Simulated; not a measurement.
## ZrSi2, point defects

Take a 12-atom supercell (edges 7.655, 5.201 and 5.201 Å) of ZrSi2 (space group Cmcm, No. 63; conventional cell a = 3.689 Å, b = 14.858 Å, c = 3.667 Å) at its relaxed geometry as the base.

One neutral defect a cell, atoms relaxed at fixed cell. Of the two kinds of Si site, the vacancy, P and Pb are on the one in the zigzag chains (Si–Si 2.39 Å), not the one in the square nets (Si–Si 2.60 Å).

All numbers come from r2SCAN (plane waves to 500 eV, PAW, without spin-orbit coupling).

```json
[
 {"variant": "perfect supercell", "pressure": "0.0 GPa", "largest displacement of a host atom from its site in the perfect cell": "–"},
 {"variant": "Si on a Zr site (antisite), symmetric start", "pressure": "1.5 GPa", "largest displacement of a host atom from its site in the perfect cell": "0.08 Å"},
 {"variant": "Si vacancy", "pressure": "…", "largest displacement of a host atom from its site in the perfect cell": "…"},
 {"variant": "P on a Si site", "pressure": "-0.9 GPa", "largest displacement of a host atom from its site in the perfect cell": "0.05 Å"},
 {"variant": "Pb on a Si site", "pressure": "9.7 GPa", "largest displacement of a host atom from its site in the perfect cell": "0.20 Å"},
 {"variant": "H interstitial (started 1.82 Å from the nearest host atom), symmetric start", "pressure": "2.8 GPa", "largest displacement of a host atom from its site in the perfect cell": "0.06 Å"}
]
```

Q: Some entries are withheld; estimate them.

A: 
- Si vacancy, pressure: -2.6 GPa
- Si vacancy, largest displacement of a host atom from its site in the perfect cell: 0.27 Å

The cell is small, so the values are those of an ordered compound at a high defect concentration; dilute-limit values will differ. Defects with a symmetric start kept the site's symmetry and may sit on a saddle; the others started slightly shaken. All final runs are without spin polarisation.

The program is a code for electronic structure.
